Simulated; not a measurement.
Input and output of a zone-centre phonon calculation for TlCl (Pm-3m, 2 atoms in the cell).

Level of theory: LDA (PW92), default PAW files made with PBE (plane waves).

```
TlCl
1.0
    3.82848     0.00000     0.00000
    0.00000     3.82848     0.00000
    0.00000     0.00000     3.82848
Tl Cl
1 1
Direct
  0.00000   0.00000   0.00000
  0.50000   0.50000   0.50000
```

Reference input (self-consistent single point, DFT, LDA (PW92), plane waves, default PAW files made with PBE): basis.ecutwfc = 420 eV; kpoints.mp_grid.grid = 7 7 7; hamiltonian.xc = lda; hamiltonian.pseudopotentials = {kind: paw} (the program's default PAW files); scf.occupations.method = fermi_dirac; scf.occupations.width = 0.05 eV. This run's input differs from it in these lines:

Input:
```diff
@@ -16,7 +16,8 @@
 scf:
-  occupations: { method: fermi_dirac, width: 0.05 eV }
-output:
-  forces: true
-  eigenvalues: true
-  stress: true
+  occupations: { method: fixed }
+  convergence: { dr2_threshold: 1.0e-11 eV }
+phonons:
+  method: dfpt
+  dielectric: true
+  rigid_motions: translations
```

The program printed (abridged):

```
SCF iter   1: F=—  HF=-12192.408900 eV  |F-HF|=—  |Δ(HF+E_count)|=         —  Δρ=6.97e-3  dr2=4.06e-2  ethr=1.77e-3  ⟨swp⟩=4.1  Hψ=2538  notcnv=0  defer=64
all-band conjugate gradients solve this SCF's bands
preconditioner: auto → none
SCF iter   2: F=—  HF=-12192.394839 eV  |F-HF|=—  |Δ(HF+E_count)|=   1.41e-2  Δρ=3.01e-3  dr2=4.10e-3  ethr=2.03e-4  ⟨swp⟩=2.3  Hψ=1164  notcnv=0  defer=73
SCF iter   3: F=—  HF=-12192.393563 eV  |F-HF|=—  |Δ(HF+E_count)|=   1.28e-3  Δρ=1.16e-3  dr2=4.90e-4  ethr=2.05e-5  ⟨swp⟩=2.0  Hψ=1047  notcnv=0  defer=73
   [... lines left out ...]
SCF iter   5: F=—  HF=-12192.393398 eV  |F-HF|=—  |Δ(HF+E_count)|=   1.75e-5  Δρ=4.56e-5  dr2=5.64e-7  ethr=2.20e-7  ⟨swp⟩=2.2  Hψ=964  notcnv=0  defer=1
SCF iter   6: F=—  HF=-12192.393398 eV  |F-HF|=—  |Δ(HF+E_count)|=   2.73e-7  Δρ=4.25e-6  dr2=6.47e-9  ethr=2.82e-9  ⟨swp⟩=1.0  Hψ=560  notcnv=0
SCF iter   7: F=—  HF=-12192.393398 eV  |F-HF|=—  |Δ(HF+E_count)|=  6.68e-10  Δρ=4.54e-7  dr2=6.52e-11  ethr=3.24e-11  ⟨swp⟩=2.4  Hψ=958  notcnv=0
SCF iter   8: F=-12192.393398 eV  HF=-12192.393398 eV  |F-HF|=9.09e-12  |Δ(HF+E_count)|=  2.00e-11  Δρ=4.19e-8  dr2=1.13e-12  ethr=1.00e-12  ⟨swp⟩=6.2  Hψ=3037  notcnv=0
SCF 1 converged in 8 iterations: F = -12192.393398 eV  dr2 = 1.13e-12
DFPT response loops at Γ: preconditioner auto → none (the input reference at scf.mixing.eps_inf says where Resta's filter doesn't serve); β = 0.50 …
── the response to a field inside a basis, on 8×8×8 k-points: an SCF that follows is theirs, and a resumed run solves both again ──
Crystal: 2 atoms, lattice volume = 56.115 Å³
Bands: 11, of which v1, the nominal top of the filled ones, is band 10 counted from 1 (9 counted from 0)
k-points: 20 of 512
Initial density: handed on by an earlier stage of this run
Initial wavefunctions: pseudopotential atomic-orbital guess (no wavefunctions were taken with the density)
Eigensolver: Dense (20 Hₖ)
   [... lines left out ...]
WARN: field response: ε∞ stands inside a basis, on 8×8×8 points …
Free energy (F): -12192.393398 eV
Fermi energy:    4.745968 eV
   [... lines left out ...]
        144.85      1             3.2338
  optical modes at Γ + LO–TO along q̂ = [0.0000, 1.0000, 0.0000]:
      ω (cm⁻¹)  modes    IR ((D/Å)²/amu)
        -29.38      2             6.4675
        144.85      1             3.2338
  optical modes at Γ + LO–TO along q̂ = [0.0000, 0.0000, 1.0000]:
      ω (cm⁻¹)  modes    IR ((D/Å)²/amu)
        -29.38      2             6.4675
        144.85      1             3.2338
```

The run's two SCFs took 14 iterations in all. 

Summary of the result:
* **Free energy E − TS (on the zero of these files)**: -12192.3934 eV
* **Top of the valence band (on the code's own zero)**: 4.75 eV
* **Gap on the k-point mesh**: 2.35 eV
* **Zone-centre frequencies (cm⁻¹; negative means imaginary)**: -29, -29, -29, 0, 0, 0
* **ε∞ at this k-point mesh, which may be far from converged in small-gap cells (xx, yy, zz)**: 5.63, 5.63, 5.63
* **Born charges at this mesh (mean of the diagonal, e)**: Tl 2.06, Cl -2.06

The starting cell has typed, rounded lattice constants, without a prior relaxation at this level. Its lattice was rescaled by up to half a per cent. At this level the cell is stretched (pressure about -3.1 GPa, compression positive), which softens the transverse optical mode. Its imaginary frequency belongs to this cell and doesn't show that real TlCl is unstable in the CsCl structure. Spin-orbit coupling is off. The frequencies listed for the zone centre hold no LO-TO term.
